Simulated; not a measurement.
# By hand: formation energy of MgTe (wurtzite, P6₃mc) from the elements

We look at the formation energy of MgTe (wurtzite, P6₃mc) from the elements. Reaction: Te (P3₁21) + Mg (hcp) → MgTe (wurtzite). A negative value means that the right-hand side lies lower. The value is per atom of the solid.

MgTe (wurtzite, P6₃mc), 4 atoms in the cell, strained: lattice held at the given values. Conventional cell: a = 4.5902 Å, b = 4.5902 Å, c = 7.4378 Å, α = 90.00°, β = 90.00°, γ = 120.00°.

Setting: static, neutral cells (PAW) whose structures rest at the PBE+D3(BJ) level. The program runs with its PAW set soft_1. Other levels take these structures. The lattices are those relaxed with PBE+D3(BJ) or held as stated, so at other levels the solids can be strained, which adds to the spread. A dispersion term (D3(BJ), or D4 for r2SCAN) was computed beside these levels and is taken off wherever the name lacks it. The runs are scalar-relativistic, without spin-orbit coupling.

Total energies of the cells in eV, at zero smearing width. They compare only within one column; the weights balance every element.

```csv
cell,atoms,weight,PBE,LDA
MgTe (wurtzite),4,+3/2,-17811.23718,-17461.09658
Te (P3₁21),3,−1,-20940.10465,-20481.80726
Mg (hcp),2,−3/2,-3847.58974,-3803.20883
```

PBE: 3/2 × (-17811.23718) − (-20940.10465) − 3/2 × (-3847.58974) = -5.367 eV; dividing by 6 atoms gives -0.89 eV/atom.

LDA: 3/2 × (-17461.09658) − (-20481.80726) − 3/2 × (-3803.20883) = -5.024 eV; dividing by 6 atoms gives -0.84 eV/atom.

What follows from the PBE value: A formula unit of MgTe has 2 atoms, so it forms with -0.8944 × 2 = -1.789 eV, or -172.6 kJ/mol at 96.485 kJ/mol per eV.
